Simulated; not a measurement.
**A computed series for BeO: point defects**

Start from a 32-atom supercell of BeO in the wurtzite structure (space group P6_3mc, No. 186; a = 2.712 Å, c = 4.405 Å) at its relaxed geometry.

One neutral defect a cell, atoms relaxed at fixed cell.

The values are results of PBE (PAW; 420 eV plane waves; without spin-orbit coupling), not measurements.

| case | gap of the supercell | largest displacement of a host atom from its site in the perfect cell | pressure |
|---|---|---|---|
| perfect supercell | 7.45 eV | – | 0.0 GPa |
| Ba on a Be site | 5.51 eV | 0.69 Å | 25.4 GPa |
| V on a Be site | 0.39 eV | 0.44 Å | 11.1 GPa |
| Li interstitial (started 1.58 Å from the nearest host atom) | ? | ? | ? |

Question: What belongs in the blanks?

Answer: 
- Li interstitial (started 1.58 Å from the nearest host atom), gap of the supercell: 0.58 eV
- Li interstitial (started 1.58 Å from the nearest host atom), largest displacement of a host atom from its site in the perfect cell: 0.18 Å
- Li interstitial (started 1.58 Å from the nearest host atom), pressure: 8.2 GPa

BeO itself is non-magnetic; the defect cells were run spin-polarised, and their magnetic state is the one reached from the starting moments. The cell is small, so the values are those of an ordered compound at a high defect concentration; dilute-limit values will differ. The gaps are read on a 5 × 5 × 5 k-mesh and are upper bounds. The starting moment died away for Ba on a Be site, as expected: Ba has the same valence as Be and leaves a closed shell. Where the two band edges lie in opposite spin channels, the gap is a spin-flip gap.
